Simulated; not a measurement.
Starting structure for the (310) surface of germanium, Cl on a one-bond Ge at depth 0.9 Å, H on the other 5 dangling bonds (bottom of the slab: built like the top, H on every dangling bond, free).

```
CELL_PARAMETERS angstrom
      5.76000     0.00000     0.00000
      0.00000     9.10736     0.00000
      0.00000     0.00000    29.00000
ATOMIC_POSITIONS crystal
  Ge 0.00000 0.00000 0.32608
  Ge 0.25000 0.50000 0.32608
  Ge 0.50000 0.70000 0.35749
  Ge 0.75000 0.20000 0.35749
  Ge 0.00000 0.40000 0.38889
  Ge 0.25000 0.90000 0.38889
  Ge 0.50000 0.10000 0.42030
  Ge 0.75000 0.60000 0.42030
  Ge 0.00000 0.80000 0.45170
  Ge 0.25000 0.30000 0.45170
  Ge 0.50000 0.50000 0.48311
  Ge 0.75000 0.00000 0.48311
  Ge 0.00000 0.20000 0.51451
  Ge 0.25000 0.70000 0.51451
  Ge 0.50000 0.90000 0.54592
  Ge 0.75000 0.40000 0.54592
  Ge 0.00000 0.60000 0.57732
  Ge 0.25000 0.10000 0.57732
  Ge 0.50000 0.30000 0.60873
  Ge 0.75000 0.80000 0.60873
  Ge 0.00000 0.00000 0.64013
  Ge 0.25000 0.50000 0.64013
  Ge 0.50000 0.70000 0.67154
  Ge 0.75000 0.20000 0.67154
  H  0.87492 0.87677 0.29829
  H  0.13292 0.04611 0.28306
  H  0.12347 0.54753 0.28309
  H  0.39490 0.38366 0.29637
  H  0.64860 0.76315 0.31791
  H  0.59213 0.25641 0.31948
  Cl 0.08476 0.97103 0.71599
  H  0.09235 0.43603 0.68061
  H  0.36334 0.81705 0.70162
  H  0.62611 0.65200 0.71477
  H  0.62019 0.15157 0.71694
  H  0.89145 0.31489 0.70161
```

Method: PBE (plane waves to 420 eV, PAW).

Slab: 36 atoms, 12.6 Å thick at the start with caps and adatoms (thin: gaps and levels are the slab's own); k 5x3x1, smearing 0.025 eV, dipole-corrected; 4 atoms held, the rest relaxed; no symmetry held; no spin, no spin-orbit, no U. Held atoms (counted from 1): 11, 12, 13, 14.

Task: Which atoms move most when this structure relaxes, how far, and what energy is gained?

Result: the energy falls by 1.48 eV; like top atoms buckled by 0.5 Å. It is one candidate, not shown to be the stable structure of the face. Moves over a fifth of the largest (Å, atoms counted from 1):

```json
[
 {"atom": "H34", "Δx": "0.76", "Δy": "-0.89", "Δz": "-0.84"},
 {"atom": "H33", "Δx": "0.80", "Δy": "-0.56", "Δz": "0.36"},
 {"atom": "H27", "Δx": "-0.49", "Δy": "0.49", "Δz": "0.41"},
 {"atom": "H26", "Δx": "0.44", "Δy": "0.51", "Δz": "0.40"},
 {"atom": "H35", "Δx": "-0.45", "Δy": "-0.37", "Δz": "-0.41"},
 {"atom": "Cl31", "Δx": "0.29", "Δy": "-0.37", "Δz": "-0.41"},
 {"atom": "Ge23", "Δx": "0.39", "Δy": "-0.32", "Δz": "-0.01"},
 {"atom": "H28", "Δx": "-0.33", "Δy": "0.18", "Δz": "-0.03"},
 {"atom": "H25", "Δx": "0.21", "Δy": "0.24", "Δz": "-0.09"}
]
```

Path of the relaxation:

```tsv
step	E − E_final (eV)	largest force component (eV/Å)
1	1.481	0.922
3	0.319	0.308
4	0.159	0.163
6	0.058	0.108
7	0.031	0.152
9	0.006	0.120
10	0.004	0.115
13	0.000	0.013
```
